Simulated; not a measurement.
Levels about the gap of amorphous zirconia (Zr24O48) (72 atoms in a cell of 881 Å³, 5.57 g/cm³; zone centre alone, so wide bands show as single levels with stretches between that a denser mesh fills), at the geometry that PBE relaxed, where it gives 0.1 GPa on a denser mesh. The participation number counts the atoms over which a state spreads; weights are charges in smoothed Voronoi cells. The levels come from a single point, so bond lengths are those of that geometry. Method of the levels: PBE, scalar-relativistic without spin-orbit coupling. Sampling: the zone centre alone; Fermi-Dirac width 0.02 eV; no spin polarisation.

Preparation: random packing, a CHGNet melt and quench, and a DFT relaxation. O atoms were pushed apart under 1.9 Å during the dynamics, to hinder bonds among them. The hot cell started wider than the set density and was brought back towards it in steps. It is the lowest in DFT energy of 2 quenches. It is a model cell: composition and starting density were chosen by hand, and all elements were melted together. No dispersion term was used. Its density started from a set value of 5.24 and ended at 5.57 g/cm³. Cooling (nominally 73 K/ps over its main leg) ran many orders faster than in experiment, which tends to leave more defects and strain. One small periodic cell is one sample of the glass; other quenches scatter about these values. The volume was free in the relaxation, at fixed shape. Stress components on the final sampling reach 0.7 GPa.

| E - E(highest filled), eV | filling | participation number | largest on | weight O | weight Zr |
|---|---|---|---|---|---|
| -0.27 | filled | 33.1 | O, 4 neighbours | 0.94 | 0.06 |
| -0.25 | filled | 23.2 | O, 4 neighbours | 0.95 | 0.05 |
| -0.21 | filled | 20.7 | O, 3 neighbours | 0.94 | 0.06 |
| -0.14 | filled | 17.1 | O, 3 neighbours | 0.95 | 0.05 |
| -0.10 | filled | 11.9 | O, 3 neighbours | 0.95 | 0.05 |
| -0.06 | filled | 13.0 | O, 3 neighbours | 0.95 | 0.05 |
| 0.00 | filled | 17.3 | O, 3 neighbours | 0.95 | 0.05 |
| 3.72 | empty | 27.7 | Zr, 7 neighbours | 0.35 | 0.65 |
| 3.74 | empty | 12.9 | Zr, 6 neighbours | 0.36 | 0.64 |
| 3.84 | empty | 28.0 | Zr, 7 neighbours | 0.33 | 0.67 |
| 3.92 | empty | 33.2 | Zr, 7 neighbours | 0.34 | 0.66 |
| 3.94 | empty | 26.5 | Zr, 8 neighbours | 0.34 | 0.66 |
| 3.99 | empty | 31.9 | Zr, 6 neighbours | 0.33 | 0.67 |
| 4.04 | empty | 27.5 | Zr, 6 neighbours | 0.35 | 0.65 |

Most localised among these is the filled level at -0.10 eV, on a O atom, which has 3 neighbours (Zr 2.01 Å, Zr 2.10 Å, Zr 2.27 Å).
